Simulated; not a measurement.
# Pressure series in CaF2

Start from CaF2 in the fluorite structure (space group Fm-3m, No. 225; a = 5.511 Å).

Cell and atoms are relaxed at each pressure.

All numbers come from plane-wave PAW DFT at the PBE level (unnamed code 420 eV), spin-orbit coupling left out.

```json
[
 {"variant": "base", "smallest direct gap": "7.39 eV", "electron mass": "0.55 mₑ (at Γ)", "gap character": "indirect, X → Γ"},
 {"variant": "pressure −2 GPa", "smallest direct gap": "7.23 eV", "electron mass": "0.55 mₑ (at Γ)", "gap character": "indirect, X → Γ"},
 {"variant": "pressure −1 GPa", "smallest direct gap": "…", "electron mass": "0.55 mₑ (at Γ)", "gap character": "indirect, X → Γ"},
 {"variant": "pressure 1.8 GPa", "smallest direct gap": "7.53 eV", "electron mass": "0.55 mₑ (at Γ)", "gap character": "indirect, X → Γ"},
 {"variant": "pressure 4.2 GPa", "smallest direct gap": "7.69 eV", "electron mass": "0.55 mₑ (at Γ)", "gap character": "indirect, X → Γ"},
 {"variant": "pressure 9 GPa", "smallest direct gap": "7.98 eV", "electron mass": "0.56 mₑ (at Γ)", "gap character": "indirect, X → Γ"},
 {"variant": "pressure 18 GPa", "smallest direct gap": "8.42 eV", "electron mass": "0.56 mₑ (at Γ)", "gap character": "indirect, X → Γ"},
 {"variant": "pressure 30 GPa", "smallest direct gap": "8.68 eV", "electron mass": "0.57 mₑ (at Γ)", "gap character": "indirect, X → Γ"},
 {"variant": "pressure 45 GPa", "smallest direct gap": "–", "electron mass": "1.4 mₑ along k, 1.8 mₑ across (at X)", "gap character": "direct at X"},
 {"variant": "pressure 60 GPa", "smallest direct gap": "–", "electron mass": "1.3 mₑ along k, 1.7 mₑ across (at X)", "gap character": "direct at X"}
]
```

Problem. Complete the table.

Solution. 
- pressure −1 GPa, smallest direct gap: 7.31 eV

Load acts through the strain it causes; cell and atoms are relaxed under it. Masses are band curvatures over ±0.01 Å⁻¹ around the edge. Along k means along the line from Γ to the band edge. No phonon test of stability was made. Competing high-pressure phases were not computed.
